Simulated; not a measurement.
Start of a relaxation of GaSb/ZnTe (001) superlattice on GaSb, mixed-anion interfaces in a 1x2 pattern:

```yaml
crystal:
  lattice:
    - [4.39963, 0.00000, 0.00000]
    - [0.00000, 8.79926, 0.00000]
    - [0.00000, 0.00000, 37.00320]
  atoms:
    - { symbol: Te, position: [0.50000, 0.00000, 0.00000] }
    - { symbol: Sb, position: [0.50000, 0.50000, 0.00000] }
    - { symbol: Ga, position: [0.50000, 0.25000, 0.04190] }
    - { symbol: Ga, position: [0.50000, 0.75000, 0.04190] }
    - { symbol: Sb, position: [0.00000, 0.25000, 0.08379] }
    - { symbol: Sb, position: [0.00000, 0.75000, 0.08379] }
    - { symbol: Ga, position: [0.00000, 0.00000, 0.12569] }
    - { symbol: Ga, position: [0.00000, 0.50000, 0.12569] }
    - { symbol: Sb, position: [0.50000, 0.00000, 0.16758] }
    - { symbol: Sb, position: [0.50000, 0.50000, 0.16758] }
    - { symbol: Ga, position: [0.50000, 0.25000, 0.20948] }
    - { symbol: Ga, position: [0.50000, 0.75000, 0.20948] }
    - { symbol: Sb, position: [0.00000, 0.25000, 0.25137] }
    - { symbol: Sb, position: [0.00000, 0.75000, 0.25137] }
    - { symbol: Ga, position: [0.00000, 0.00000, 0.29327] }
    - { symbol: Ga, position: [0.00000, 0.50000, 0.29327] }
    - { symbol: Sb, position: [0.50000, 0.00000, 0.33517] }
    - { symbol: Sb, position: [0.50000, 0.50000, 0.33517] }
    - { symbol: Ga, position: [0.50000, 0.25000, 0.37706] }
    - { symbol: Ga, position: [0.50000, 0.75000, 0.37706] }
    - { symbol: Sb, position: [0.00000, 0.25000, 0.41896] }
    - { symbol: Sb, position: [0.00000, 0.75000, 0.41896] }
    - { symbol: Ga, position: [0.00000, 0.00000, 0.46085] }
    - { symbol: Ga, position: [0.00000, 0.50000, 0.46085] }
    - { symbol: Te, position: [0.50000, 0.00000, 0.50275] }
    - { symbol: Sb, position: [0.50000, 0.50000, 0.50275] }
    - { symbol: Zn, position: [0.50000, 0.25000, 0.54419] }
    - { symbol: Zn, position: [0.50000, 0.75000, 0.54419] }
    - { symbol: Te, position: [0.00000, 0.25000, 0.58562] }
    - { symbol: Te, position: [0.00000, 0.75000, 0.58562] }
    - { symbol: Zn, position: [0.00000, 0.00000, 0.62706] }
    - { symbol: Zn, position: [0.00000, 0.50000, 0.62706] }
    - { symbol: Te, position: [0.50000, 0.00000, 0.66850] }
    - { symbol: Te, position: [0.50000, 0.50000, 0.66850] }
    - { symbol: Zn, position: [0.50000, 0.25000, 0.70994] }
    - { symbol: Zn, position: [0.50000, 0.75000, 0.70994] }
    - { symbol: Te, position: [0.00000, 0.25000, 0.75137] }
    - { symbol: Te, position: [0.00000, 0.75000, 0.75137] }
    - { symbol: Zn, position: [0.00000, 0.00000, 0.79281] }
    - { symbol: Zn, position: [0.00000, 0.50000, 0.79281] }
    - { symbol: Te, position: [0.50000, 0.00000, 0.83425] }
    - { symbol: Te, position: [0.50000, 0.50000, 0.83425] }
    - { symbol: Zn, position: [0.50000, 0.25000, 0.87569] }
    - { symbol: Zn, position: [0.50000, 0.75000, 0.87569] }
    - { symbol: Te, position: [0.00000, 0.25000, 0.91712] }
    - { symbol: Te, position: [0.00000, 0.75000, 0.91712] }
    - { symbol: Zn, position: [0.00000, 0.00000, 0.95856] }
    - { symbol: Zn, position: [0.00000, 0.50000, 0.95856] }
```

Level of theory: PBE (plane waves to 420 eV, PAW). No spin–orbit coupling. Its k-point mesh 7×4×1, Fermi–Dirac width 0.01 eV.

Held fixed: cell quantities a, b, angles; free forces relaxed under 0.025 eV/Å.

What does it relax into, and how much energy is released?

The energy falls by 0.211 eV, and the end has space group Pmm2, which the start had and the run cannot lower.

```yaml
crystal:
  lattice:
    - [4.39963, 0.00000, 0.00000]
    - [0.00000, 8.79926, 0.00000]
    - [0.00000, 0.00000, 37.05563]
  atoms:
    - { symbol: Te, position: [0.50000, 0.00000, 0.00082] }
    - { symbol: Sb, position: [0.50000, 0.50000, 0.99796] }
    - { symbol: Ga, position: [0.50000, 0.26236, 0.04239] }
    - { symbol: Ga, position: [0.50000, 0.73764, 0.04239] }
    - { symbol: Sb, position: [0.00000, 0.24727, 0.08401] }
    - { symbol: Sb, position: [0.00000, 0.75273, 0.08401] }
    - { symbol: Ga, position: [0.00000, 0.00000, 0.12652] }
    - { symbol: Ga, position: [0.00000, 0.50000, 0.12520] }
    - { symbol: Sb, position: [0.50000, 0.00000, 0.16820] }
    - { symbol: Sb, position: [0.50000, 0.50000, 0.16722] }
    - { symbol: Ga, position: [0.50000, 0.25134, 0.20957] }
    - { symbol: Ga, position: [0.50000, 0.74866, 0.20957] }
    - { symbol: Sb, position: [0.00000, 0.25123, 0.25141] }
    - { symbol: Sb, position: [0.00000, 0.74877, 0.25141] }
    - { symbol: Ga, position: [0.00000, 0.00000, 0.29283] }
    - { symbol: Ga, position: [0.00000, 0.50000, 0.29374] }
    - { symbol: Sb, position: [0.50000, 0.00000, 0.33459] }
    - { symbol: Sb, position: [0.50000, 0.50000, 0.33563] }
    - { symbol: Ga, position: [0.50000, 0.24763, 0.37701] }
    - { symbol: Ga, position: [0.50000, 0.75237, 0.37701] }
    - { symbol: Sb, position: [0.00000, 0.25517, 0.41879] }
    - { symbol: Sb, position: [0.00000, 0.74483, 0.41879] }
    - { symbol: Ga, position: [0.00000, 0.00000, 0.45809] }
    - { symbol: Ga, position: [0.00000, 0.50000, 0.46281] }
    - { symbol: Te, position: [0.50000, 0.00000, 0.50298] }
    - { symbol: Sb, position: [0.50000, 0.50000, 0.50304] }
    - { symbol: Zn, position: [0.50000, 0.25844, 0.54413] }
    - { symbol: Zn, position: [0.50000, 0.74156, 0.54413] }
    - { symbol: Te, position: [0.00000, 0.24692, 0.58577] }
    - { symbol: Te, position: [0.00000, 0.75308, 0.58577] }
    - { symbol: Zn, position: [0.00000, 0.00000, 0.62787] }
    - { symbol: Zn, position: [0.00000, 0.50000, 0.62649] }
    - { symbol: Te, position: [0.50000, 0.00000, 0.66913] }
    - { symbol: Te, position: [0.50000, 0.50000, 0.66810] }
    - { symbol: Zn, position: [0.50000, 0.25121, 0.70994] }
    - { symbol: Zn, position: [0.50000, 0.74879, 0.70994] }
    - { symbol: Te, position: [0.00000, 0.25112, 0.75139] }
    - { symbol: Te, position: [0.00000, 0.74888, 0.75139] }
    - { symbol: Zn, position: [0.00000, 0.00000, 0.79232] }
    - { symbol: Zn, position: [0.00000, 0.50000, 0.79310] }
    - { symbol: Te, position: [0.50000, 0.00000, 0.83369] }
    - { symbol: Te, position: [0.50000, 0.50000, 0.83465] }
    - { symbol: Zn, position: [0.50000, 0.24796, 0.87548] }
    - { symbol: Zn, position: [0.50000, 0.75204, 0.87548] }
    - { symbol: Te, position: [0.00000, 0.25041, 0.91703] }
    - { symbol: Te, position: [0.00000, 0.74959, 0.91703] }
    - { symbol: Zn, position: [0.00000, 0.00000, 0.95747] }
    - { symbol: Zn, position: [0.00000, 0.50000, 0.95969] }
```
